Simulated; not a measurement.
# Os, thickness series

Take Os in the hcp (Mg type) structure (space group P6_3/mmc, No. 194) as the base.

```
CELL_PARAMETERS angstrom
      2.75486     0.00000     0.00000
     -1.37743     2.38578     0.00000
      0.00000     0.00000     4.34443
ATOMIC_POSITIONS crystal
  Os 0.33333 0.66667 0.75000
  Os 0.66667 0.33333 0.25000
```

Cartesian axes are those of the cell as printed.

Free-standing slabs (1 atom(s) a layer) normal to the z axis with 15 Å of vacuum; in-plane cell held at bulk.

All numbers come from an electronic-structure code, PBE, PAW, cutoff 420 eV, no SOC, earlier PAW set.

Notes on the quantities. excess energy per area of both faces: slab less bulk energy over the cell's area: twice a surface energy; uncertain by up to 0.2 J/m²; layer's space group: with vacuum.

| case | shortest interatomic distance | excess energy per area of both faces | layer's space group |
|---|---|---|---|
| base | 269.2 pm | – | – |
| 1 layer | 275.5 pm | – | P6/mmm (No. 191) |
| 2 layers | 257.3 pm | 5.67 J/m² | P-3m1 (No. 164) |
| 3 layers | 263.0 pm | 5.7 J/m² | P-6m2 (No. 187) |
| 4 layers | 263.6 pm | 6.1 J/m² | P-3m1 (No. 164) |
| 5 layers | 262.4 pm | 6.1 J/m² | P-6m2 (No. 187) |
| 6 layers | 262.4 pm | 5.9 J/m² | P-3m1 (No. 164) |
| 7 layers | ___ | ___ | P-6m2 (No. 187) |

Problem. What belongs in the blanks?

Solution. 
- 7 layers, shortest interatomic distance: 263.1 pm
- 7 layers, excess energy per area of both faces: 6.0 J/m²

Slab and bulk use different k-meshes, which limits the precision of the excess energy. No phonon test of stability was made. The final runs are not spin-polarised.
